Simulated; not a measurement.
Start of a relaxation of PtS2 on HfS2 (HfS2 octahedral (1T); PtS2 octahedral (1T); with S of the lower layer towards S of the upper; layers strained to one cell):

```yaml
crystal:
  lattice:
    - [3.61773, 0.00000, 0.00000]
    - [-1.80887, 3.13305, 0.00000]
    - [0.00000, 0.00000, 26.46000]
  atoms:
    - { symbol: S, position: [0.66667, 0.33333, 0.34014] }
    - { symbol: Hf, position: [0.00000, 0.00000, 0.39494] }
    - { symbol: S, position: [0.33333, 0.66667, 0.44974] }
    - { symbol: S, position: [0.00000, 0.00000, 0.56689] }
    - { symbol: Pt, position: [0.33333, 0.66667, 0.61338] }
    - { symbol: S, position: [0.66667, 0.33333, 0.65986] }
```

These are PBE (plane waves to 420 eV, PAW) values and carry that method's errors. No spin–orbit coupling. Its k-point mesh 9×9×1, Fermi–Dirac width 0.01 eV. A dipole correction is on.

Without a dispersion term the force test is met over a range of spacings. Held fixed: the whole cell; free forces relaxed under 0.012 eV/Å.

Q: What does it relax into, and how much energy is released?

A: The energy falls by 0.042 eV, and the end has space group P3m1, which the start had and the run cannot lower; the largest move of an atom within the cell is 0.499 Å (S4).

```yaml
crystal:
  lattice:
    - [3.61773, 0.00000, 0.00000]
    - [-1.80887, 3.13305, 0.00000]
    - [0.00000, 0.00000, 26.46000]
  atoms:
    - { symbol: S, position: [0.66667, 0.33333, 0.32180] }
    - { symbol: Hf, position: [0.00000, 0.00000, 0.37704] }
    - { symbol: S, position: [0.33333, 0.66667, 0.43229] }
    - { symbol: S, position: [0.00000, 0.00000, 0.58574] }
    - { symbol: Pt, position: [0.33333, 0.66667, 0.63127] }
    - { symbol: S, position: [0.66667, 0.33333, 0.67680] }
```
